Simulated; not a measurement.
Consider YOF (space group P4/nmm, No. 129; a = 3.811 Å, c = 5.421 Å; a cell from a computed database, its experimental status unchecked).

It is then changed as follows: hydrostatic tension (pressure −1 GPa).

Levels (PAW): PBEsol (420 eV, spin-orbit coupling left out); PBEsol+SOC (420 eV, spin-orbit coupling included).

The geometry is relaxed with PBEsol.

| Item | Value |
|---|---|
| PBEsol smallest direct gap | 5.26 eV |
| PBEsol electron mass | 0.66 mₑ along c, 0.47 mₑ across (at Γ) |
| PBEsol gap character | indirect, A–Z (53 % along) → Γ |
| PBEsol width of the top valence band | 1.02 eV |

**Question.** How does going to PBEsol+SOC change the smallest direct gap, electron mass, gap character and width of the top valence band?

**Answer.** The smallest direct gap falls by 0.02 eV to 5.24 eV; the electron mass remains 0.66 mₑ along c, 0.47 mₑ across (at Γ); the gap character is still indirect, A–Z (53 % along) → Γ; the width of the top valence band is still 1.02 eV.

Single points use the geometry relaxed with PBEsol. Differences between runs with and without spin-orbit coupling are approximate. Load acts through the strain it causes; cell and atoms are relaxed under it. Effective masses come from finite differences of ±0.01 Å⁻¹. Stability against distortions was not tested.
